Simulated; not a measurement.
Consider a 32-atom cell of (Si,Sn) started in the diamond structure, site fractions Si 0.375, Sn 0.625, short-range order 0.00 in the first shell of the mixed sites (0 is random, a negative value favours unlike neighbours), space group P1 at the end. Its start:

```
CELL_PARAMETERS angstrom
     -6.26463     6.38454     6.43725
      6.15253    -6.04452     5.98278
      6.17203     5.95081    -6.09657
ATOMIC_POSITIONS crystal
  Sn 0.03965 0.25969 0.80529
  Si 0.04890 0.51943 0.53299
  Si 0.01629 0.75943 0.22448
  Sn 0.14991 0.94802 0.65618
  Sn 0.04093 0.99327 0.00464
  Si 0.25241 0.23408 0.46679
  Si 0.25213 0.50802 0.28646
  Si 0.49585 0.71819 0.74985
  Si 0.24511 0.76109 0.02618
  Sn 0.45978 0.98340 0.55582
  Sn 0.48810 0.32180 0.25883
  Si 0.78869 0.53659 0.75333
  Sn 0.48917 0.45311 0.95542
  Sn 0.69122 0.77292 0.48119
  Sn 0.72283 0.02035 0.26868
  Sn 0.76975 0.26713 0.01960
  Sn 0.30867 0.55846 0.07920
  Sn 0.28374 0.75117 0.79156
  Si 0.21147 0.99185 0.44967
  Sn 0.45415 0.15319 0.94613
  Si 0.23284 0.26608 0.24922
  Sn 0.51567 0.46531 0.69681
  Si 0.46013 0.72519 0.51920
  Sn 0.74699 0.96148 0.97887
  Sn 0.45853 0.02572 0.27394
  Sn 0.76333 0.27153 0.72737
  Sn 0.81100 0.53105 0.51191
  Si 0.01037 0.72950 0.98918
  Sn 0.77024 0.74262 0.21527
  Si 0.95406 0.97073 0.73003
  Sn 0.04066 0.26183 0.51214
  Sn 0.02743 0.53776 0.28375
```

The mixing enthalpy is taken against the end members in the diamond type, relaxed in the same cell and mesh.

Method: PBE (plane waves to 420 eV, PAW). Scalar-relativistic, without spin–orbit coupling. Its k-point mesh 3×3×3, Fermi–Dirac width 0.01 eV.

```tsv
end member	weight	volume per atom (Å³)	PBE gap (eV)
Si	0.375	20.46	0.61
Sn	0.625	36.76	0.00
```

Task: Predict the alloy's volume, bond lengths, mixing enthalpy and gap.

Result: 
| Quantity | Value |
|---|---|
| volume per atom | 29.72 Å³ |
| Si–Sn bonds | 2.651 Å on average, from 2.584 to 2.708 (30) |
| Sn–Sn bonds | 2.836 Å on average, from 2.791 to 2.894 (25) |
| Si–Si bonds | 2.426 Å on average, from 2.383 to 2.461 (9) |
| mixing enthalpy per site of the mixed sublattice | 119 meV |
| departure of the mean lattice parameter from Vegard's line | -0.2 % |
| PBE gap over the mesh and listed points off it | closed or nearly so |
